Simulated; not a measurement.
A geometry from early in the relaxation of a constructed model of the (111) surface of fcc Ir, a layer of Ta in place of the third plane (bottom of the slab: a bare face, its two planes held).

```yaml
crystal:
  lattice:
    - [2.73720, 0.00000, 0.00000]
    - [-1.36860, 2.37048, 0.00000]
    - [0.00000, 0.00000, 28.00000]
  atoms:
    - { symbol: Ir, position: [0.33333, 0.66667, 0.29424] }
    - { symbol: Ir, position: [0.66667, 0.33333, 0.37406] }
    - { symbol: Ir, position: [0.00000, 0.00000, 0.45388] }
    - { symbol: Ta, position: [0.33333, 0.66667, 0.53991] }
    - { symbol: Ir, position: [0.66667, 0.33333, 0.62594] }
    - { symbol: Ir, position: [0.00000, 0.00000, 0.70576] }
```

Set-up: 6 atoms, 11.5 Å thick at the start with caps and adatoms (thin: gaps and levels are the slab's own); mesh 16x16x1; 0.1 eV smearing; dipole correction on; one frame; held to the start's symmetry, so lower structures may exist; no spin, no spin-orbit, no U.

Which of the free atoms feel forces over three tenths of the largest in PBE, and what are they? Held atoms (counted from 1): 1, 2.



```json
[
 {"atom": "Ir3", "Fx (eV/Å)": "0.00", "Fy": "0.00", "Fz": "0.64"},
 {"atom": "Ir5", "Fx (eV/Å)": "0.00", "Fy": "0.00", "Fz": "-0.50"}
]
```
